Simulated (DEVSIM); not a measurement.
Device: abrupt In0.49Ga0.51P p-n junction, at 300 K.

| layer (left to right) | material | thickness (μm) | Nd (cm⁻³) | Na (cm⁻³) | τn (s) | τp (s) |
|---|---|---|---|---|---|---|
| 1 | In0.49Ga0.51P | 28.0 | - | 1.6e18 | 3.3e-8 | 3.3e-8 |
| 2 | In0.49Ga0.51P | 4.20 | 1.1e17 | - | 3.3e-8 | 3.3e-8 |

Left contact: ohmic. Right contact: ohmic. Voltage is applied to the left contact. Recombination: SRH at mid-gap, radiative, Auger. Mobility is μmin + (μ − μmin)/(1 + (N/Nref)^α).

This is a model device: material constants are rounded textbook-type values typed into the input, and sizes, dopings and lifetimes were drawn at random. Values at 300 K; Nc and Nv go as T^1.5, mobilities as T to minus their exponent, the gap by Varshni's rule with the affinity fixed.

```csv
parameter,In0.49Ga0.51P
gap (eV),1.89
affinity (eV),4
permittivity,11.8
Nc (cm⁻³),9e17
Nv (cm⁻³),1.3e19
μn (cm²/Vs),1500
μp (cm²/Vs),80
"μn,min",400
"μp,min",15
"Nref,n",2e16
"Nref,p",1.5e17
αn,0.7
αp,0.8
T exponent of μn,1.66
T exponent of μp,2
B (cm³/s),1e-10
Cn (cm⁶/s),3e-30
Cp (cm⁶/s),3e-30
Varshni α (eV/K),0.0005
Varshni β (K),250
```

Model (solved in DEVSIM): 1D drift-diffusion, Boltzmann statistics, complete ionisation; no tunnelling, impact ionisation, image-force lowering or self-heating.

Base results: dark forward voltage at 100 A/cm² (V) 1.747; dark forward voltage at 1 A/cm² (V) 1.576; potential step across the device at zero bias (V) 1.782.

What follows from this one change: thickness of layer 1 28 → 84 μm?

dark forward voltage at 100 A/cm² 1.747 → 1.841 V; dark forward voltage at 1 A/cm² little changed (1.577 V); potential step across the device at zero bias little changed (1.782 V).

What follows from this one change: temperature 300 → 450 K?

dark forward voltage at 100 A/cm² 1.747 → 1.558 V; dark forward voltage at 1 A/cm² 1.576 → 1.310 V; potential step across the device at zero bias 1.782 → 1.617 V.

What follows from this one change: constant mobility in place of the doping-dependent one?

dark forward voltage at 100 A/cm² 1.747 → 1.703 V; dark forward voltage at 1 A/cm² 1.576 → 1.566 V; potential step across the device at zero bias little changed (1.782 V).
